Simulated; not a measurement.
A 95-atom cell of P vacancy in WP2 (Cmc2_1), charge 0, off equilibrium (a step of a relaxation). Level of theory: PBE, PAW (plane waves to 420 eV). 3×3×4 shifted k-points, no spin polarisation. The relaxation began from host sites. No random moves were made, so the site's symmetry is held.

```
95
Lattice="12.748 0.000 0.000 0.000 11.216 0.000 0.000 0.000 10.007" Properties=species:S:1:pos:R:3 pbc="T T T"
P      0.000     2.264     1.001
P      0.000     8.952     3.502
P      0.000    10.435     1.915
P      1.593     3.344     3.502
P      1.593     4.827     1.915
P      1.593     6.388     4.417
P      1.593     7.871     1.001
W      0.000     4.562     0.001
W      0.000     6.654     2.503
W      1.593     1.046     2.503
W      1.593    10.170     0.001
P      0.000     0.781     9.421
P      0.000     2.264     6.004
P      0.000     8.952     8.506
P      0.000    10.435     6.919
P      1.593     3.344     8.506
P      1.593     4.827     6.919
P      1.593     6.388     9.421
P      1.593     7.871     6.004
W      0.000     4.562     5.004
W      0.000     6.654     7.506
W      1.593     1.046     7.506
W      1.593    10.170     5.004
P      3.187     0.781     4.417
P      3.187     2.264     1.001
P      3.187     8.952     3.502
P      3.187    10.435     1.915
P      4.780     3.344     3.502
P      4.780     4.827     1.915
P      4.780     6.388     4.417
P      4.780     7.871     1.001
W      3.187     4.562     0.001
W      3.187     6.654     2.503
W      4.780     1.046     2.503
W      4.780    10.170     0.001
P      3.187     0.781     9.421
P      3.187     2.264     6.004
P      3.187     8.952     8.506
P      3.187    10.435     6.919
P      4.780     3.344     8.506
P      4.780     4.827     6.919
P      4.780     6.388     9.421
P      4.780     7.871     6.004
W      3.187     4.562     5.004
W      3.187     6.654     7.506
W      4.780     1.046     7.506
W      4.780    10.170     5.004
P      6.374     0.781     4.417
P      6.374     2.264     1.001
P      6.374     8.952     3.502
P      6.374    10.435     1.915
P      7.967     3.344     3.502
P      7.967     4.827     1.915
P      7.967     6.388     4.417
P      7.967     7.871     1.001
W      6.374     4.562     0.001
W      6.374     6.654     2.503
W      7.967     1.046     2.503
W      7.967    10.170     0.001
P      6.374     0.781     9.421
P      6.374     2.264     6.004
P      6.374     8.952     8.506
P      6.374    10.435     6.919
P      7.967     3.344     8.506
P      7.967     4.827     6.919
P      7.967     6.388     9.421
P      7.967     7.871     6.004
W      6.374     4.562     5.004
W      6.374     6.654     7.506
W      7.967     1.046     7.506
W      7.967    10.170     5.004
P      9.561     0.781     4.417
P      9.561     2.264     1.001
P      9.561     8.952     3.502
P      9.561    10.435     1.915
P     11.154     3.344     3.502
P     11.154     4.827     1.915
P     11.154     6.388     4.417
P     11.154     7.871     1.001
W      9.561     4.562     0.001
W      9.561     6.654     2.503
W     11.154     1.046     2.503
W     11.154    10.170     0.001
P      9.561     0.781     9.421
P      9.561     2.264     6.004
P      9.561     8.952     8.506
P      9.561    10.435     6.919
P     11.154     3.344     8.506
P     11.154     4.827     6.919
P     11.154     6.388     9.421
P     11.154     7.871     6.004
W      9.561     4.562     5.004
W      9.561     6.654     7.506
W     11.154     1.046     7.506
W     11.154    10.170     5.004
```

Q: Which atoms (counted from 1) feel the largest forces, and how much energy is released by the end of this relaxation?

A: 
```csv
atom,Fx,Fy,Fz,size (eV/Å)
P15,0.00,0.08,-1.01,1.01
P24,-0.93,-0.03,-0.35,0.99
P72,0.93,-0.03,-0.35,0.99
W10,0.72,0.01,-0.69,0.99
W82,-0.72,0.01,-0.69,0.99
P3,0.00,0.49,0.85,0.98
```
Relaxation lowers the energy by 0.39 eV.
